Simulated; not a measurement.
Effort and miss along a sweep of kpoints.mp_grid.grid: SnO (P1, 4 atoms in the cell)

```xyz
4
Lattice="3.8137 0.0000 0.0000 0.0000 3.8137 0.0000 0.0000 0.0000 4.8869" Properties=species:S:1:pos:R:3 pbc="T T T"
Sn    -0.0022     1.8692     1.1544
Sn     1.9025     0.0128     3.7037
O      1.9223     1.9298     0.0453
O     -0.0088     0.0019    -0.0165
```

Method: PBE0, default PAW files made with PBE (plane waves).

Base settings: basis.ecutwfc = 420 eV; kpoints.mp_grid.grid = 4 4 3; kpoints.mp_grid.shift = 0.5 0.5 0.5; hamiltonian.xc = pbe0; hamiltonian.pseudopotentials = {kind: paw} (the program's default PAW files); scf.occupations.method = gaussian; scf.occupations.width = 0.02 eV.

Misses are taken against the tightest run, 6 6 5, which need not be fully converged itself. The energy is the free energy per atom.

Core times come from one kind of shared machine and are given to one figure; runs under 30 s give none.

The starting cell comes from a database of computed structures (which also holds hypothetical and non-ambient phases and stackings), without a prior relaxation at this level. Its atoms were displaced at random from the sites of space group no. 129. The program's pressure includes its estimate of the finite-basis (Pulay) stress.

The runs (kpoints.mp_grid.grid): 3 3 2 | 3 3 3 | 4 4 3 | 6 6 5.

Which is the coarsest setting among those run that, with all tighter ones, holds the energy within 5 meV/atom of the reference, and what does it save?

4 4 3, off by 0.59 meV/atom; it needs about 0.2 of the reference's time.

What does the step from 3 3 2 to 4 4 3 buy?

It takes the miss in the energy from 5.8 to 0.59 meV/atom, for roughly 2 times the time.

```tsv
kpoints.mp_grid.grid	energy less reference (meV/atom)	pressure less reference (GPa)	largest difference in the force on any atom (eV/Å)	core time / reference (rough)
3 3 2	5.80	0.31	0.044	0.08
3 3 3	7.87	0.41	0.097	0.1
4 4 3	-0.59	0.01	0.014	0.2
6 6 5	0.00	0.00	0.000	1
```

Keys are those of the program.
